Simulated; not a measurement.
# Worked sum: formation energy of Ga3Ge13 (Imm2) from the elements

Consider the formation energy of Ga3Ge13 (Imm2) from the elements. Reaction: 3 Ga (Cmce) + 13 Ge (diamond) → Ga3Ge13 (Imm2). A negative value means that the right-hand side lies lower. The value is per atom of the solid.

Ga3Ge13 (Imm2), 16 atoms in the primitive cell; a hypothetical ordered arrangement of Ga and Ge on the sites of the diamond lattice, relaxed with PBE. It stands for Ga dissolved in Ge, not for a known ordered compound. Conventional cell: a = 8.037 Å, b = 8.195 Å, c = 11.696 Å, α = β = γ = 90.00°.

Setting: static, neutral cells (PAW) whose structures rest at the PBE level. The program runs with its default PAW set. Other levels take these structures. The lattices are those relaxed with PBE, so at other levels the solids can be strained, which adds to the spread. The D4 dispersion term computed with r2SCAN is taken off here; RPBE was run without dispersion.

Total energies of the cells in eV, at zero smearing width. They compare only within one column; the weights balance every element.

```csv
cell,atoms,weight,r2SCAN,RPBE
Ga3Ge13 (Imm2),16,+4/3,-67307.52234,-67274.22280
Ga (Cmce),4,−1,-15161.02595,-15154.39083
Ge (diamond),2,−26/3,-8605.79234,-8601.41888
```

r2SCAN: 4/3 × (-67307.52234) − (-15161.02595) − 26/3 × (-8605.79234) = 1.196 eV; dividing by 21.3333 atoms gives 0.06 eV/atom.

RPBE: 4/3 × (-67274.22280) − (-15154.39083) − 26/3 × (-8601.41888) = 1.057 eV; dividing by 21.3333 atoms gives 0.05 eV/atom.

What follows from the r2SCAN value: A formula unit of Ga3Ge13 has 16 atoms, so it forms with 0.0561 × 16 = 0.898 eV, or 86.6 kJ/mol at 96.485 kJ/mol per eV.
